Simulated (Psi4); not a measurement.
Psi4 1.11, PBE0/def2-svpd: cyclopentadiene (C1=CCC=C1), 11 atoms. The geometry is a generated start, not checked to be a minimum at this level.

```yaml
task: gradient
method: pbe0
basis: def2-svpd
memory: 7 GB
scf_type: df (default)
guess: auto, which took SAD (default)
diis_max_vecs: 10 (default)
scf_initial_accelerator: adiis (default)
e_convergence: 1e-08 (default)
d_convergence: 1e-08 (default)
basis functions (reference run): 148
grid points (reference run): 1992253
```

```xyz
11

C     -1.0481     0.7386    -0.2012
C      0.2269     1.1477    -0.1571
C      1.1172    -0.0246     0.0985
C      0.1482    -1.1560     0.1874
C     -1.0960    -0.6922     0.0123
H     -1.9173     1.3512    -0.3676
H      0.6002     2.1479    -0.2791
H      1.6863     0.0949     1.0230
H      1.8420    -0.1678    -0.7068
H      0.4458    -2.1729     0.3682
H     -2.0052    -1.2669     0.0225
```
Charge 0, spin multiplicity 1.

The reference run has dft_radial_points = 200, dft_spherical_points = 974, dft_pruning_scheme = none (default); it is not itself proven converged. One run each, on a shared machine, so no times are given.

Settings tried, all else as in the reference:
- dft_radial_points = 150, dft_spherical_points = 770
- dft_radial_points = 99, dft_spherical_points = 590, dft_pruning_scheme = treutler
- dft_radial_points = 75 (default), dft_spherical_points = 302 (default)
- dft_radial_points = 35, dft_spherical_points = 110
- dft_radial_points = 75 (default), dft_spherical_points = 302 (default), dft_pruning_scheme = treutler
- dft_radial_points = 50, dft_spherical_points = 194
- dft_radial_points = 75 (default), dft_spherical_points = 302 (default), dft_pruning_scheme = robust
- dft_radial_points = 99, dft_spherical_points = 590
- dft_radial_points = 25, dft_spherical_points = 50
- dft_radial_points = 75 (default), dft_spherical_points = 434

Problem. Which settings reproduce the reference to 0.10 meV/atom in energy, 1.0 meV/Å in forces (largest component)?

Solution. Within it: dft_radial_points = 150, dft_spherical_points = 770; dft_radial_points = 99, dft_spherical_points = 590; dft_radial_points = 75 (default), dft_spherical_points = 434; dft_radial_points = 75 (default), dft_spherical_points = 302 (default); dft_radial_points = 75 (default), dft_spherical_points = 302 (default), dft_pruning_scheme = robust. Outside: dft_radial_points = 75 (default), dft_spherical_points = 302 (default), dft_pruning_scheme = treutler; dft_radial_points = 99, dft_spherical_points = 590, dft_pruning_scheme = treutler; dft_radial_points = 50, dft_spherical_points = 194; dft_radial_points = 35, dft_spherical_points = 110; dft_radial_points = 25, dft_spherical_points = 50.

```tsv
setting	grid points	energy against the reference	difference in forces (largest component)
the reference	1992253	—	—
dft_radial_points = 150, dft_spherical_points = 770	1190340	under 0.001 meV/atom	0.030 meV/Å
dft_radial_points = 99, dft_spherical_points = 590	604095	under 0.001 meV/atom	0.064 meV/Å
dft_radial_points = 75 (default), dft_spherical_points = 434	338040	under 0.001 meV/atom	0.22 meV/Å
dft_radial_points = 75 (default), dft_spherical_points = 302 (default)	235281	+0.010 meV/atom	0.72 meV/Å
dft_radial_points = 75 (default), dft_spherical_points = 302 (default), dft_pruning_scheme = robust	161227	+0.010 meV/atom	0.72 meV/Å
dft_radial_points = 75 (default), dft_spherical_points = 302 (default), dft_pruning_scheme = treutler	129283	−0.025 meV/atom	2.0 meV/Å
dft_radial_points = 99, dft_spherical_points = 590, dft_pruning_scheme = treutler	314097	−0.040 meV/atom	2.2 meV/Å
dft_radial_points = 50, dft_spherical_points = 194	102704	+0.050 meV/atom	3.8 meV/Å
dft_radial_points = 35, dft_spherical_points = 110	40886	+0.95 meV/atom	20 meV/Å
dft_radial_points = 25, dft_spherical_points = 50	13324	−0.15 meV/atom	130 meV/Å
```

Total energies are compared; such shifts often cancel in part in energy differences. The gradients leave out the derivatives of the grid weights. Also tried and not ranked: dft_radial_points = 99, dft_spherical_points = 590, dft_pruning_scheme = robust (same energy as a listed run). The tolerance is a choice made for this comparison.
